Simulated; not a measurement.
Gap of wurtzite InP, (10-10) cell, strained to MgSe (InP held in this type, which need not be the stable form; held in plane at the lattice of MgSe), on one geometry relaxed at PBE.

Methods: r2SCAN (plane waves to 500 eV, PAW); HSE06 (plane waves to 420 eV, PAW). Geometries and values that name no level are of the first. No spin–orbit coupling. Its k-point mesh 7×5×4, Fermi–Dirac width 0.01 eV. HSE06 ran on meshes of its own (5×3×3); its edges and gaps are taken over the mesh and over extra points off it, mostly where PBE has its edges.

| level | gap (eV) |
|---|---|
| r2SCAN | … |
| HSE06 | 1.22 |

### Question
What belongs in the gaps?

### Answer

- r2SCAN, gap (eV): 0.91
